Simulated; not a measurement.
Start of a relaxation of CdI2 on CdI2 (CdI2 octahedral (1T)):

```yaml
crystal:
  lattice:
    - [4.24647, 0.00000, 0.00000]
    - [-2.12323, 3.67755, 0.00000]
    - [0.00000, 0.00000, 27.98000]
  atoms:
    - { symbol: I, position: [0.66667, 0.33333, 0.32166] }
    - { symbol: Cd, position: [0.00000, 0.00000, 0.38313] }
    - { symbol: I, position: [0.33333, 0.66667, 0.44460] }
    - { symbol: I, position: [0.33333, 0.66667, 0.55540] }
    - { symbol: Cd, position: [0.66667, 0.33333, 0.61687] }
    - { symbol: I, position: [0.00000, 0.00000, 0.67834] }
```

Calculation: PBE (plane waves to 420 eV, PAW). Spin–orbit coupling is left out. Its k-point mesh 9×9×1, Fermi–Dirac width 0.01 eV. A dipole correction is on.

Without a dispersion term the force test is met over a range of spacings. Held fixed: the whole cell; free forces relaxed under 0.012 eV/Å.

What does it relax into, and how much energy is released?

The energy falls by 0.713 eV, and the end has space group P-3m1, which the start had and the run cannot lower; the largest move of an atom within the cell is 0.957 Å (I1).

```yaml
crystal:
  lattice:
    - [4.24647, 0.00000, 0.00000]
    - [-2.12323, 3.67755, 0.00000]
    - [0.00000, 0.00000, 27.98000]
  atoms:
    - { symbol: I, position: [0.66667, 0.33333, 0.28747] }
    - { symbol: Cd, position: [0.00000, 0.00000, 0.35019] }
    - { symbol: I, position: [0.33333, 0.66667, 0.41298] }
    - { symbol: I, position: [0.33333, 0.66667, 0.58702] }
    - { symbol: Cd, position: [0.66667, 0.33333, 0.64981] }
    - { symbol: I, position: [0.00000, 0.00000, 0.71253] }
```
